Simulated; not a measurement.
Zn_Si in silicon: one set of geometries, relaxed with PBE, evaluated (PAW, plane waves to 420 eV, 500 eV under r2SCAN) with PBE, r2SCAN.

Set-up: 64-site cell; 2×2×2 shifted k-points; start: the Si site; charged states image-corrected; not converged in cell size.

```
quantity                                       PBE  r2SCAN
--------------------------------------------  ----  ------
host gap (eV)                                 0.61       ?
ε(−1/−2) above the VBM (eV)                   0.47       ?
largest moment on one atom at charge −1 (μB)  0.07       ?
```

### Question
Given the lower rungs, what does r2SCAN give?

### Answer

- host gap (eV), r2SCAN: 0.79
- ε(−1/−2) above the VBM (eV), r2SCAN: 0.52
- largest moment on one atom at charge −1 (μB), r2SCAN: 0.09

The program is a code for electronic structure.
